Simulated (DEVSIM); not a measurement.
System: Mo/Ta2O5/SiO2/n-Si capacitor, at 300 K.

| layer (left to right) | material | thickness (nm) | Nd (cm⁻³) |
|---|---|---|---|
| 1 | Ta2O5 | 2.10 | - |
| 2 | SiO2 | 0.920 | - |
| 3 | Si | 1000 | 3.3e17 |

Metal gate on the left, work function 4.6 eV. Fixed charge at the semiconductor interface 0 cm⁻² (in units of +e); interface traps 4.5e12 cm⁻² eV⁻¹, uniform in energy, neutral level at 0.5 of the gap above the valence band.

The device is made up for the run: typed textbook-type constants, with dimensions and the other settings drawn at random. Values at 300 K.

| parameter | Ta2O5 | SiO2 | Si |
|---|---|---|---|
| gap (eV) | 4.4 | 9 | 1.124 |
| affinity (eV) | 3.3 | 0.9 | 4.05 |
| permittivity | 24 | 3.9 | 11.7 |
| Nc (cm⁻³) | - | - | 2.86e19 |
| Nv (cm⁻³) | - | - | 3.1e19 |

Model (solved in DEVSIM): 1D Poisson equation in equilibrium, Boltzmann statistics, complete ionisation; no quantum confinement or tunnelling. Metal contacts follow the ideal Schottky-Mott rule: no Fermi-level pinning, no interface dipoles.

The interface trap density was swept, all else fixed.

```csv
interface trap density (cm^-2 eV^-1),threshold voltage (band bending 2φF) (V),flat-band voltage (V),minimum of the low-frequency capacitance (μF/cm²)
0,-0.57,0.43,0.184
1e10,-0.57,0.43,0.186
1e11,-0.57,0.44,0.198
3e11,-0.58,0.44,0.226
1e12,-0.60,0.46,0.314
2e12,-0.62,0.49,0.433
4.5e12,-0.69,0.55,0.688
```

From the first row to the last the threshold voltage (band bending 2φF) goes from -0.57 to -0.69. From the first row to the last the flat-band voltage goes from 0.43 to 0.55.
